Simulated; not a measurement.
Worked example: self-consistent single point of NaMg6Ti (Amm2, 8 atoms in the cell) in the unnamed code

Computed with LDA (PW92), PAW files made with PBE (plane waves; the unnamed code).

This input was run:

Unnamed-code input:
```yaml
# NaMg6Ti
crystal:
  lattice:
    - [5.182017, 0.000000, 0.000000]
    - [0.000000, 3.406815, 5.536674]
    - [0.000000, -3.406815, 5.536674]
  atoms:
    - { symbol: Na, position: [0.500000, 0.335900, 0.335900] }
    - { symbol: Mg, position: [0.500000, 0.338010, 0.830350] }
    - { symbol: Mg, position: [0.500000, 0.830350, 0.338010] }
    - { symbol: Mg, position: [0.000000, 0.148780, 0.676360] }
    - { symbol: Mg, position: [0.000000, 0.676360, 0.148780] }
    - { symbol: Mg, position: [0.000000, 0.670400, 0.670400] }
    - { symbol: Mg, position: [0.000000, 0.161270, 0.161270] }
    - { symbol: Ti, position: [0.500000, 0.838930, 0.838930], spin: 1.0 }
kpoints:
  mp_grid: { grid: [4, 3, 3] }
hamiltonian:
  xc: lda
  pseudopotentials: { paw: { folder: ./paw }, kind: paw }
magnetization:
  spin_polarized: true
scf:
  occupations: { method: cold, width: 0.1 }
output:
  forces: true
  eigenvalues: true
  stress: true
```

The program printed (abridged):

```
WARN basis.ecutwfc = 420 eV, the default
WARN dft: RAYON_NUM_THREADS=1 ignored (pool sized by the plan → 1); use --threads N
Pseudopotentials: kind: paw
Pseudopotential: Na, paw, valence charge 9
Pseudopotential: Mg, paw, valence charge 10
Pseudopotential: Ti, paw, valence charge 12
Crystal: 8 atoms, lattice volume = 195.491 Å³
Basis set: ecut = 420 eV, 3857 PW (Γ)
Bands: 50, of which v1, the nominal top of the filled ones, is band 41 counted from 1 (40 counted from 0)
Symmetry: 4 space group operations
Space group: Amm2 (ITA 38), of the structure as read, at distance tolerance 5.8e-5 Å
Magnetic group: BNS 38.187 (UNI 285), of the structure as read, at distance tolerance 5.8e-5 Å
k-points: 12 of 36 (time reversal used)
PAW frozen core: Na, regenerated for the run's functional, and the local potential with it
PAW frozen core: Mg, regenerated for the run's functional, and the local potential with it
PAW frozen core: Ti, regenerated for the run's functional, and the local potential with it
Initial density: superposition of atomic densities (chi_scale 0.1, normalization cell)
Starting moments: Σ|m| = 1 μB on 1 of 8 sites
Initial wavefunctions: pseudopotential atomic-orbital guess
Eigensolver: davidson
Functional: x = slater, c = lda
iter 1 solved again at ethr=2.80e-3 eV; its pass at ethr=3.10e-3 eV (dr2=2.27e0 eV) is discarded
SCF iter   1: F=—  HF=-15324.809870 eV  |F-HF|=—  |Δ(HF+E_count)|=         —  Δρ=9.79e-3 (↑9.79e-3 ↓9.05e-3)  dr2=2.27e0  dr2_m=1.67e-2  M=0.999 μB ∫|m|=1.181 μB  β_m=0.30  ethr=2.80e-3  ⟨swp⟩=1.0  Hψ=6037  notcnv=0
Mixer restart at iter 1: flushing history
all-band conjugate gradients solve this SCF's bands
preconditioner: auto → Kerker (q_TF=auto, 2.356 Å⁻¹)
spin=Collinear: Kerker preconditioning applied to the charge; magnetization (m = ρ↑ − ρ↓) channel mixes plain (no charge-response kernel on spin).
SCF iter   2: F=—  HF=-15324.756215 eV  |F-HF|=—  |Δ(HF+E_count)|=   5.37e-2  Δρ=8.19e-3 (↑8.19e-3 ↓6.49e-3)  dr2=1.67e0  dr2_m=5.18e-3  M=1.172 μB ∫|m|=1.391 μB  β_m=0.57  ethr=2.80e-3  ⟨swp⟩=2.0  Hψ=1324  notcnv=0
   [... lines left out ...]
SCF iter  13: F=—  HF=-15324.496691 eV  |F-HF|=—  |Δ(HF+E_count)|=   2.44e-5  S|Δr|=    0.00e0  Δρ=4.57e-5 (↑4.57e-5 ↓2.52e-5)  dr2=1.02e-5  dr2_m=1.44e-6  M=1.890 μB ∫|m|=2.170 μB  β_m=0.72  ethr=2.62e-9  ⟨swp⟩=3.0  Hψ=2205  notcnv=0  defer=59
SCF iter  14: F=—  HF=-15324.496690 eV  |F-HF|=—  |Δ(HF+E_count)|=   1.15e-6  S|Δr|=    0.00e0  Δρ=6.83e-6 (↑6.83e-6 ↓5.88e-6)  dr2=3.87e-7  dr2_m=2.46e-8  M=1.888 μB ∫|m|=2.170 μB  β_m=0.86  ethr=2.62e-9  ⟨swp⟩=2.0  Hψ=1568  notcnv=0  defer=59
SCF iter  15: F=—  HF=-15324.496690 eV  |F-HF|=—  |Δ(HF+E_count)|=   3.08e-8  S|Δr|=    0.00e0  Δρ=3.35e-6 (↑3.35e-6 ↓1.36e-6)  dr2=4.92e-8  dr2_m=5.92e-9  M=1.888 μB ∫|m|=2.170 μB  β_m=0.93  ethr=1.23e-10  ⟨swp⟩=9.1  Hψ=4959  notcnv=0
SCF iter  16: F=-15324.496690 eV  HF=-15324.496690 eV  |F-HF|=9.40e-10  |Δ(HF+E_count)|=  2.36e-10  S|Δr|=    0.00e0  Δρ=6.96e-7 (↑6.96e-7 ↓4.23e-7)  dr2=1.76e-9  dr2_m=3.10e-10  M=1.888 μB ∫|m|=2.170 μB  ethr=6.07e-11  ⟨swp⟩=3.2  Hψ=2643  notcnv=0
SCF 1 converged in 16 iterations: F = -15324.496690 eV  dr2 = 1.76e-9
Stability not checked (fill_not_monotonic)
SCF converged after 16 iterations
Magnetization: 1.8881 μB (41.4441 up, 39.5559 down)
Absolute magnetization: 2.1685 μB (∫|ρ↑−ρ↓|, with the PAW one-centre terms)
Spin contamination: 0.1084 ħ² per cell (⟨S²⟩ above its minimum at these occupations)
Per-site moments (μB) at R_I (Å): [(0.016997053852936282, 1.328478861301844), (0.015054133247930411, 1.326357054772175), (0.01505413324793053, 1.326357054772175), (0.025108820663606073, 1.2901081923344684), (0.02510882066360584, 1.2901081923344684), [...]
Free energy (F): -15324.496690 eV
Harris-Foulkes:  -15324.496690 eV  (|F-HF|=9.40e-10)
Internal energy: -15324.493542 eV  (E = F + TS)
E sigma→0 (E₀):  -15324.495640 eV
Entropy (-TS):   -0.003148 eV (-0.393 meV/atom)
Fermi energy:    5.095189 eV
--- Per-component energies (eV) ---
  E_band       = -2624.042115
  E_kinetic    = 805.673876
  E_local      = -13032.068098  (includes V_loc(G=0)·N_el)
  E_nonlocal   = 1523.327381
  E_hartree    = 4505.547529
  E_xc         = -301.041323
  E_vxc        = -386.617888  (∫ρ·V_xc dr)
  E_paw        = -2951.103952  (= ΣΔE_a)
  E_vpaw       = -545.451663  (= ΣTr[D̂ρ^β])
  E_aug_tail   = -0.000863  (compensation charges beyond the density's cutoff)
  E_ewald      = -5876.197809
  E_core_change = 1.369717  (= ΣΔE_core)
  E_smearing   = -0.003148  (= −TS)
  E_closure    = -0.000000  (closes the sum)
  Σ components = -15324.496690   (vs F -15324.496690, Δ=0.00e0)
--- Forces (eV/Å), atoms counted from 1 ---
  atom   1  Na     0.00000000     0.00000000     0.03137280
  atom   2  Mg     0.00000000     0.01394937     0.03257238
  atom   3  Mg     0.00000000    -0.01394937     0.03257238
  atom   4  Mg    -0.00000000    -0.09667889    -0.09226295
  atom   5  Mg     0.00000000     0.09667889    -0.09226295
  atom   6  Mg     0.00000000     0.00000000     0.08769682
   [... lines left out ...]
  max |Σ_I F_I| component: 3.64e-6 eV/Å
--- Stress (GPa, compression-positive) ---
       -4.041392       0.000000       0.000000
        0.000000      -3.091175       0.000000
        0.000000       0.000000      -4.683540
  P = ⅓ Tr σ = -3.9387 GPa (-39.387 kbar)
  The stress holds the Pulay correction. Without it, at fixed plane waves, as pw.x and ABINIT print it: P = -3.9449 GPa
--- Band table (eV; the first three rows and the last of 24) ---
  k-point 0 ↑: bands = ["-70.5327", "-70.1749", "-70.1455", "-70.1450", "-70.1022", "-70.1018", "-51.9068", "-46.4495", "-37.9606", "-37.9590", "-37.9579", "-37.6139", "-37.6102", "-37.5853", "-37.5848", "-37.5827", "-37.5746", "-37.5681", [...]
  k-point 1 ↑: bands = ["-70.5327", "-70.1749", "-70.1455", "-70.1451", "-70.1021", "-70.1019", "-51.9068", "-46.4495", "-37.9605", "-37.9589", "-37.9579", "-37.6138", "-37.6094", "-37.5852", "-37.5845", "-37.5831", "-37.5743", "-37.5694", [...]
  k-point 2 ↑: bands = ["-70.5327", "-70.1748", "-70.1456", "-70.1450", "-70.1022", "-70.1018", "-51.9068", "-46.4495", "-37.9605", "-37.9589", "-37.9579", "-37.6134", "-37.6087", "-37.5852", "-37.5851", "-37.5831", "-37.5759", "-37.5683", [...]
  k-point 11 ↓: bands = ["-70.5363", "-70.1725", "-70.1419", "-70.1415", "-70.1010", "-70.1008", "-50.7846", "-46.4451", "-37.9647", "-37.9640", "-37.9627", "-37.6148", "-37.6051", "-37.5847", "-37.5828", "-37.5774", "-37.5724", "-37.5671", [...]
```

The run converged in 16 iterations, but probably not on the ground state: in the iterations left out above it passed a nearly self-consistent state at -15324.514 eV, lower than the final -15324.497 eV. The printed moment, forces and stress belong to the higher state. Other starting moments should be compared before any of them is used.

The starting cell comes from a database of computed structures (which also holds hypothetical and non-ambient phases and stackings), without a prior relaxation at this level. Its lattice was rescaled by a random factor within 2.5 % of one. With one magnetic atom in the cell only a parallel order is possible. With a pressure of about -4 GPa the cell is away from its equilibrium volume at this level. The unnamed code's pressure includes its estimate of the finite-basis (Pulay) stress.
